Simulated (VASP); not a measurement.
MgO: energy against strain

MgO (rock salt, Fm-3m, 8.906 Å³/atom and stress up to 0.23 GPa in the relaxed cell, cube axes along x, y and z) under an equal strain ε along x and y, with z held. LDA in VASP (plane waves, PAW), 600 eV, 12×12×12 Γ-centred mesh, Gaussian smearing 0.05 eV; ions are relaxed, or left where forces stay under 0.02 eV/Å, within the symmetry of each cell.

Here s stands for strain and y for E less E0.

```csv
strain (%),E less E0 (meV/atom)
-3.00,?
-1.50,6.15
-1.00,2.75
-0.50,0.73
0.00,0.00
0.50,0.48
1.00,2.13
1.50,4.89
```

**Question.** Fit y against s with a parabola, and predict the withheld value at s = -3.00.

**Answer.** Least squares gives y = -0.009 - 0.3764·s + 2.4557·s². Residuals (row less fit): 0.069, -0.073, -0.063, 0.009, 0.063, 0.060, -0.062; standard error 0.080 (degrees of freedom: 4). Twice the quadratic coefficient over the volume, 2 × 2.4557 meV × 10⁴ × 0.1602 / 8.906 Å³, is the elastic constants 2(C11 + C12) = 884 ± 13 GPa (± standard error of the fit, which holds the terms cut off). At the withheld row, y = -0.009 - 0.3764 × (-3.0) + 2.4557 × (-3.0)² = 23.222 meV/atom. The calculation gives 25.29 meV/atom, 2.068 meV/atom above the prediction (8.2 % of the range of y in the table). The row lies outside the fitted rows, so this is an extrapolation. From the scatter of the fitted rows alone, a prediction at this place has a standard error of 0.306 meV/atom, so the miss is 6.8 times that.

A polynomial of degree 3 through the 12 other runs of the series gives 25.20 there, so most of the miss is curvature that the fit leaves out. Rows are the converged runs of the series near zero and its far end; series whose fitted rows scatter by over a few per cent of the range, as at a crossing or softening among them, aren't shown in this form, nor equations of state whose B0' disagrees with the runs' pressures. Most that stay on the fit to the last digits aren't either.
